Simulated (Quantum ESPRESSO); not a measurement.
Quantum ESPRESSO 7.5, DFT, PBE, plane waves, PseudoDojo 0.5 standard norm-conserving PBE (local tails restored to the Coulomb form): bcc W, atoms displaced, 2 atoms. Basis and mesh were picked for this test and aren't claimed converged.

cell: 3.17, 3.17, 3.17 Å; 90, 90, 90°
distance to the nearest atom: 2.69 to 2.69 Å
task: scf
k mesh: 8×8×8
ecutwfc: 74 Ry
ecutrho: 296 Ry
occupations: smearing
smearing: mv
degauss: 0.02 Ry
conv_thr: 2e-09 Ry
tprnfor: true
tstress: false
diagonalization: david (default)
mixing_mode: plain (default)
mixing_beta: 0.7 (default)
mixing_ndim: 8 (default)
k-points computed: 260
bands: 18
electrons: 28
G-vectors of the density: 18349
FFT grid: 36×36×36

Hardware: AMD EPYC (Zen 5), 96 cores on 1 socket, no SMT, 12 L3 cache groups.

Run on 96 ranks, it takes 4.3 s from launch to exit:

```bash
OMP_NUM_THREADS=1 mpirun -np 96 pw.x -in pw.in
```

From its output:

```
     Parallel version (MPI & OpenMP), running on      96 processor cores
     Number of MPI processes:                96
     Threads/MPI process:                     1
     K-points division:     npool     =       6
     R & G space division:  proc/nbgrp/npool/nimage =      16
     Subspace diagonalization in iterative solution of the eigenvalue problem:
     a serial algorithm will be used
     Using Slab Decomposition
     number of atoms/cell      =            2
     number of electrons       =        28.00
     number of Kohn-Sham states=           18
     kinetic-energy cutoff     =      74.0000  Ry
     charge density cutoff     =     296.0000  Ry
     scf convergence threshold =      2.0E-09
     mixing beta               =       0.7000
     number of iterations used =            8  plain     mixing
     No symmetry found
     number of k points=   260  Marzari-Vanderbilt smearing, width (Ry)=  0.0200
     Dense  grid:    18349 G-vectors     FFT dimensions: (  36,  36,  36)
     Estimated max dynamical RAM per process >       6.20 MB
     Estimated total dynamical RAM >     572.73 MB
...
     init_run     :      0.23s CPU      0.24s WALL (       1 calls)
     electrons    :      2.99s CPU      3.07s WALL (       1 calls)
     forces       :      0.02s CPU      0.02s WALL (       1 calls)

     Called by init_run:
     wfcinit      :      0.08s CPU      0.08s WALL (       1 calls)
     potinit      :      0.01s CPU      0.01s WALL (       1 calls)
     hinit0       :      0.15s CPU      0.15s WALL (       1 calls)

     Called by electrons:
     c_bands      :      2.61s CPU      2.69s WALL (       9 calls)
     sum_band     :      0.36s CPU      0.37s WALL (       9 calls)
     v_of_rho     :      0.01s CPU      0.01s WALL (       9 calls)
     mix_rho      :      0.00s CPU      0.00s WALL (       9 calls)

     Called by c_bands:
     init_us_2    :      0.04s CPU      0.04s WALL (     880 calls)
     cegterg      :      2.11s CPU      2.19s WALL (     396 calls)

     Called by *egterg:
     cdiaghg      :      0.39s CPU      0.40s WALL (    1489 calls)
     h_psi        :      1.61s CPU      1.67s WALL (    1577 calls)
     g_psi        :      0.01s CPU      0.01s WALL (    1137 calls)

     Called by h_psi:
     h_psi:calbec :      0.10s CPU      0.11s WALL (    1577 calls)
     vloc_psi     :      1.46s CPU      1.51s WALL (    1577 calls)
     add_vuspsi   :      0.04s CPU      0.04s WALL (    1577 calls)

     General routines
     calbec       :      0.11s CPU      0.12s WALL (    1753 calls)
     fft          :      0.14s CPU      0.14s WALL (     101 calls)
     ffts         :      0.01s CPU      0.01s WALL (       9 calls)
     fftw         :      1.67s CPU      1.71s WALL (   45526 calls)

     Parallel routines

     PWSCF        :      3.35s CPU      3.48s WALL
```

Wall times, medians of two to five repeats, each run alone on the node (launch to exit). Unless noted, each process is bound to its own block of adjacent cores. The times hold for this build (conda-forge: Open MPI 5.0, OpenMP, OpenBLAS 0.3.34 (pthreads), FFTW, ScaLAPACK, ELPA). Scratch files lie in a memory file system.

Question: What holds this run back, and which change relieves it on the same cores with the result kept within 1.0 meV/atom in energy, 10 meV/Å in forces (largest component)?

Answer: The largest part is FFTs of H·ψ (vloc_psi), 36 % of the time from launch to exit. One change that relieves it (others may too): going from -nk left out (the program takes 6) to -nk 24, one of the fastest of the measured ones that keep the result: 4.3 s to 2.9 s (1.5× as fast). The largest move is in FFTs of H·ψ (vloc_psi): 1.5 s to 0.70 s. SCF iterations go from 8 to 9. These two results differ by: energy equal as printed, forces (largest component) 0.033 meV/Å. Others tried: -nk 12 (3.1 s); -nk 48 (3.2 s); -nk 32 (3.2 s); -nk 16 (3.4 s); -nk 96 (3.6 s); -nk 8 (3.8 s); -nk 6 (4.0 s); -nk 4 (6.0 s); -nk 3 (7.9 s); -nk 2 (10 s); -nk 1 (25 s). Repeats scatter by up to 18 %. Launch, exit and the like take 0.78 s of the 2.9 s.
